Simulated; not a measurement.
Take a 16-atom supercell of BaO in the rock salt structure (space group Fm-3m, No. 225; a = 5.544 Å) at its relaxed geometry as the base.

All numbers come from Kohn–Sham DFT with the r2SCAN functional, run with PAW and 500 eV plane waves, no SOC.

Before the change:

| Item | Result |
|---|---|
| Mean distance from the defect site to its nearest host atoms | 2.77 Å |

Now apply this change: a neutral O vacancy, atoms relaxed at fixed cell, starting from a slightly rattled geometry.

### Question
What happens to the mean distance from the defect site to its nearest host atoms and largest displacement of a host atom from its site in the perfect cell?

### Answer
The mean distance from the defect site to its nearest host atoms increases by 0.07 Å, from 2.77 Å to 2.84 Å; the largest displacement of a host atom from its site in the perfect cell amounts to 0.07 Å.

Other magnetic orders, which the real material may have, were not ruled out. The cell is small, so the values are those of an ordered compound at a high defect concentration; dilute-limit values will differ. The defect cell is spin-polarised and ends with 1.0 μB.
